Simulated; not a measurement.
**CoPdO2 under a change: ↑↓ start, q = (0, 0, 1/2), 8 atoms**

Start from CoPdO$_{2}$ (space group R-3m, No. 166; a = 2.8180 Å, c = 17.6232 Å (hexagonal axes); non-magnetic).

Now apply this change: the moments start antiparallel in the pattern ↑↓ in a 8-atom cell (cell doubled with q = (0, 0, 1/2) in the reciprocal basis of the base), and the cell is relaxed again.

Level of theory: PBEsol+U (U_eff on d states: Co 3.32 eV) (plane waves to 420 eV, PAW, spin-orbit coupling left out). Γ-centred 13×13×13 mesh, Fermi–Dirac width 0.05 eV, for the changed crystal in its final 4-atom primitive cell.

```csv
quantity,base,changed,shift
volume per atom,10.10 Å³,10.09 Å³,-0.01 Å³
lattice parameter a,2.818 Å,2.818 Å,0.000 Å
c/a ratio,6.254,6.253,-0.001
"space group (of the atoms, moments ignored)",R-3m (No. 166),R-3m (No. 166),–
shortest interatomic distance,1.890 Å,1.890 Å,0.000 Å
energy relative to the base (σ→0) (to 0.01 eV only: unlike meshes or grids),0.00 eV/atom,0.00 eV/atom,0.00 eV/atom
band gap,zero,zero,–
```

Cost of the whole job for the changed cell (relaxation, final SCF and bands): very roughly 21 core-minutes.

Stability against distortions was not tested. Seeded moments were not kept for ↑↓ start, q = (0, 0, 1/2), 8 atoms and the base. The final runs are not spin-polarised. Both end in the same non-magnetic state, so the small shifts in volume and c/a are numerical noise, not an effect of magnetic order. An odd electron count without spin: CoPdO2. The U values are a database's picks, fitted on other projectors than the ortho-atomic ones used here.

The program is a quantum-chemistry and plane-wave code.
